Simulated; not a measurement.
We consider Y5Si3 (P6₃/mcm, No. 193; cell taken from a computed entry), described by PBE-D3(BJ) (plane waves, PAW).

Run with plane-wave cutoff 500 eV, scalar-relativistic PAW data made under PBE.

Computed at the level's own relaxed cell.

Q: Predict the equilibrium volume per atom, lattice parameter a and c axis length.

A: 
- equilibrium volume per atom = 23.83 Å³/atom
- lattice parameter a = 8.373 Å
- c axis length = 6.281 Å

Note: the relaxation could not lower the start's symmetry, so the cell can be a saddle point above a distorted one.

Static lattice: no zero-point or thermal effects.

Computing time: around 6 core-minutes (rough).

The program is a first-principles code.
